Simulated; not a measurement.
```
CELL_PARAMETERS angstrom
      9.13365    -0.08875    -0.75178
     -0.04214     4.18978     0.00348
      0.41883    -0.00058     5.10319
ATOMIC_POSITIONS crystal
  Si 0.12500 0.49998 0.65537
  Si 0.62500 0.49995 0.65744
  Si 0.36794 0.51225 0.35011
  Si 0.88207 0.48780 0.35005
  Si 0.37372 0.00807 0.84464
  Si 0.87627 0.99194 0.84460
  Si 0.12500 0.00000 0.14975
  Ti 0.62503 0.00002 0.18100
  O  0.04178 0.22524 0.87901
  O  0.53591 0.24167 0.87375
  O  0.44787 0.76447 0.10859
  O  0.96169 0.76950 0.11903
  O  0.46082 0.75208 0.61173
  O  0.96225 0.71865 0.61932
  O  0.04219 0.26662 0.38240
  O  0.52985 0.30077 0.38977
  O  0.20822 0.77478 0.87899
  O  0.71410 0.75834 0.87370
  O  0.28831 0.23051 0.11909
  O  0.80214 0.23555 0.10853
  O  0.28774 0.28135 0.61938
  O  0.78916 0.24789 0.61167
  O  0.20782 0.73339 0.38238
  O  0.72013 0.69917 0.38969
```

Levels used, each named beside its values: PBE (plane waves to 420 eV, PAW); HSE06 (plane waves to 420 eV, PAW). Geometries and values that name no level are of the first. No spin–orbit coupling; the runs are not spin-polarised; PBE gaps are too small against experiment. Its k-point mesh 2×4×4, Fermi–Dirac width 0.01 eV. HSE06 ran on meshes of its own (2×3×3); its edges and gaps are taken over the mesh and over extra points off it, mostly where PBE has its edges.

Question: Give the composition and order of this alloy cell, and its volume, bond lengths and gap.

Answer: A 24-atom cell of (Ti,Si)O2 started in the monoclinic (baddeleyite) structure, site fractions Ti 0.125, Si 0.875, short-range order -0.14 among the nearest mixed sites of the first mixed sublattice (0 is random, a negative value favours unlike neighbours), space group P2 at the end, its cell sheared by up to 10° against the end member's.
- volume per atom = 8.19 Å³
- O–Si bonds (within 1.22 times the sum of covalent radii) = 1.808 Å on average, from 1.741 to 1.870 (42)
- O–Ti bonds (within 1.22 times the sum of covalent radii) = 1.950 Å on average, from 1.880 to 2.050 (6)
- check of the structure type = not passed: over a tenth of the atoms count other neighbours than the ideal type within 1.2 times their shortest bond (scaled by covalent radii), so no mixing enthalpy is given
- PBE gap over the mesh and listed points off it = 2.80 eV
- HSE06 gap (2×3×3 mesh) = 4.52 eV
